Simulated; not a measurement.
For SiTe₂ (P-3m1, No. 164, 3 atoms in the cell; start mp-2755), PBE (plane waves, PAW) gives:

equilibrium lattice constant a: 3.798 Å
c axis length: 7.364 Å
bulk modulus: 4.61 GPa
cohesive energy: 3.08 eV/atom

Problem. What does r²SCAN (plane waves, PAW) give for the same quantities?

Solution. 
- lattice constant a: 3.802 Å (goes up by 0.1 %)
- lattice parameter c: 7.033 Å (decreases by 4.5 %)
- bulk modulus: 14.0 GPa (increases by 200 %)
- cohesive energy: 3.02 eV/atom (falls by 0.06 eV/atom)

Changes are worked out from the printed values.

This cell is layered, and both levels were run without a dispersion correction. The c axis and the bulk modulus hang on the weak binding between layers, which PBE alone largely misses and r²SCAN catches only in part.

Unless a cell is named, each level is at its own relaxed cell (PBE 30.66, r²SCAN 29.36 Å³/atom).

Levels without +SOC leave out spin–orbit coupling, which shifts energies and cells of such heavy elements.

Caveats: the bulk modulus is −V dP/dV from two relaxed cells at ±2 % in volume (PBE, r²SCAN); the relaxation could not lower the start's symmetry, so the cell can be a saddle point above a distorted one (PBE, r²SCAN). The program's density-functional and Hartree–Fock values are scalar-relativistic unless marked +SOC, with PAW data made under PBE.

A start named mp-… is a Materials Project structure, which need not be a measured phase.

The program is a first-principles code.
